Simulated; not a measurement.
The reference is RbBr in the rock salt structure (space group Fm-3m, No. 225; a = 7.0177 Å). Axes: x, y, z lie along the cube axes.

The values are results of PBE (PAW; 420 eV plane waves; no spin-orbit coupling), not measurements.

Base values:

- Band gap = 4.19 eV

One thing is altered: compressive biaxial strain of 1.50 % in the plane normal to [001], as in epitaxy on a mismatched substrate; the out-of-plane cell vector and the atoms relax.

### Question
How does this affect the out-of-plane strain?

### Answer
The out-of-plane strain is +0.49 %.

### Question
Estimate the effect on the band gap.

### Answer
The band gap increases by 0.05 eV, from 4.19 eV to 4.24 eV.

### Question
What does the calculation give for the in-plane stress after the change?

### Answer
The mean in-plane stress (compression positive) amounts to +0.5 GPa.

No phonon test of stability was made.
